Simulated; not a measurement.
**KTaO3: response to strain**

Base system: KTaO3 in the cubic perovskite structure (space group Pm-3m, No. 221).

```
CELL_PARAMETERS angstrom
      3.98530     0.00000     0.00000
      0.00000     3.98530     0.00000
      0.00000     0.00000     3.98530
ATOMIC_POSITIONS crystal
  K  0.00000 0.00000 0.00000
  Ta 0.50000 0.50000 0.50000
  O  0.50000 0.00000 0.50000
  O  0.00000 0.50000 0.50000
  O  0.50000 0.50000 0.00000
```

Strains are applied to the cell and any free atomic positions relax.

Calculations: PBEsol (plane waves to 420 eV, PAW, spin-orbit coupling left out).

```tsv
isotropic strain (%)	band gap (eV)
0	2.14
0.6	2.10
1.2	2.06
1.8	?
2.4	1.98
3	1.94
```

Fit E_g = E₀ + Dε (ε in %) to the rows shown and predict the withheld row.

Least squares on the printed values gives E₀ = 2.14 eV, D = -66.7 meV per % of strain (largest residual 0.00 eV); this predicts 2.02 eV, and the run gives 2.02 eV, in agreement.

Spin-orbit coupling, missing from the scalar runs, can matter with Ta. No phonon test of stability was made.

The program is an electronic-structure code.
